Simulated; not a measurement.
**NaCl: pressure series**

Take NaCl in the NiAs type structure (space group P6_3/mmc, No. 194; a cell from a computed database, its experimental status unchecked) as the base.

```
NaCl
1.0
    3.85715     0.00000     0.00000
   -1.92857     3.34039     0.00000
    0.00000     0.00000     6.98582
Na Cl
2 2
Cartesian
  1.92857   1.11346   1.74646
  0.00000   2.22693   5.23937
  0.00000   0.00000   0.00000
  0.00000   0.00000   3.49291
```

Cell and atoms are relaxed at each pressure.

The values are results of an electronic-structure code, PBEsol, PAW, cutoff 420 eV, without spin-orbit coupling, not measurements.

Two rows of this table had their results exchanged by mistake.

```
pressure          volume per atom (Å³)  shortest distance (Å)  band gap
----------------  --------------------  ---------------------  --------
pressure −2 GPa                  24.95                  2.927   4.06 eV
pressure −1 GPa                  23.54                  2.872   4.24 eV
pressure 0.3 GPa                 22.23                  2.819   4.43 eV
pressure 0.7 GPa                 21.90                  2.805   4.48 eV
pressure 1.5 GPa                 19.44                  2.699   4.96 eV
pressure 3 GPa                   20.40                  2.741   4.75 eV
pressure 5 GPa                   21.31                  2.780   4.58 eV
pressure 7.5 GPa                 18.51                  2.656   5.16 eV
pressure 10 GPa                  17.76                  2.621   5.31 eV
```

**Question.** Which two?

**Answer.** The rows for pressure 1.5 GPa and pressure 5 GPa: the volume has to fall steadily with pressure, so 21.31 Å³ belongs to pressure 1.5 GPa and 19.44 Å³ to pressure 5 GPa.

Load acts through the strain it causes; cell and atoms are relaxed under it. No phonon test of stability was made. No other phases were tried under pressure. The base started in P-62m and relaxed to P6_3/mmc at this level. This is not the structure that NaCl has at room temperature and ambient pressure.
